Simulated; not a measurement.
Given:

```yaml
crystal:
  lattice:
    - [4.18064, 0.00000, 0.00000]
    - [0.00000, 4.18064, 0.00000]
    - [0.00000, 0.00000, 4.08031]
  atoms:
    - { symbol: Ba, position: [0.00000, 0.00000, 0.00000] }
    - { symbol: Zr, position: [0.50000, 0.50000, 0.50000] }
    - { symbol: O, position: [0.50000, 0.00000, 0.50000] }
    - { symbol: O, position: [0.00000, 0.50000, 0.50000] }
    - { symbol: O, position: [0.50000, 0.50000, 0.00000] }
```

No spin polarisation.

All numbers come from Kohn–Sham DFT with the PBEsol functional, run with PAW and 420 eV plane waves, no spin-orbit coupling. k-mesh 8×8×8 (Γ-centred); smearing 0.05 eV (Fermi–Dirac).

### Question
What is the computed pressure (mean of the normal stresses, compression positive)?

### Answer
43.4 kbar.

### Question
What space group does the calculation give?

### Answer
P4/mmm (No. 123).

The cells carry an imposed strain or load. Whether these cells are dynamically stable was not tested. The cell was made from BaZrO$_{3}$ in the cubic perovskite structure (space group Pm-3m, No. 221) by this change: uniaxial strain ε_zz = −2.40 %.
